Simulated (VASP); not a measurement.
**CsCl: transverse stress against strain**

CsCl (CsCl type, Pm-3m, 37.283 Å³/atom and stress up to 0.03 GPa in the relaxed cell, cube axes along x, y and z) under an equal strain ε along x and y, with z held. PBE in VASP (plane waves, PAW), 480 eV, 8×8×8 Γ-centred mesh, Gaussian smearing 0.05 eV; ions are relaxed, or left where forces stay under 0.02 eV/Å, within the symmetry of each cell. Against the start cell, which lies near the measured one, the relaxed cell differs by 6.6 % in volume; the values below rest on it. Stress is positive for a compressed cell.

Here s stands for strain and y for stress zz.

```csv
strain (%),stress zz (GPa)
-3.00,?
-1.50,0.17
-1.00,0.10
-0.50,0.03
0.00,-0.03
0.50,-0.08
1.00,-0.12
1.50,-0.16
```

Taking a straight line for y over the 7 complete rows: Means: s 0, y -0.013. About the means, the sum of products is -0.77000 and the sum of squares of s is 7.0000; the slope is their ratio. Least squares gives y = -0.013 - 0.1100·s. Residuals (row less fit): 0.018, 0.003, -0.012, -0.017, -0.012, 0.003, 0.018; standard error 0.016 (degrees of freedom: 5). The slope gives the elastic constant 2C12 = 11.0 ± 0.6 GPa (± standard error of the fit, which holds the terms cut off).

Q: Predict the withheld y at s = -3.00 from the fit, and compare with the calculation.

A: y = -0.013 - 0.1100 × (-3.0) = 0.317 GPa. The calculation gives 0.42 GPa, 0.103 GPa above the prediction (17.8 % of the range of y in the table). The row lies outside the fitted rows, so this is an extrapolation. From the scatter of the fitted rows alone, a prediction at this place has a standard error of 0.025 GPa, so the miss is 4.1 times that.

A polynomial of degree 2 through the 12 other runs of the series gives 0.42 there, so most of the miss is curvature that the fit leaves out. Rows are the converged runs of the series near zero and its far end, less any whose ions stayed unrelaxed beside relaxed ones; series whose fitted rows scatter by over a few per cent of the range, as at a crossing or softening among them, aren't shown in this form. Most that stay on the fit to the last digits aren't either.
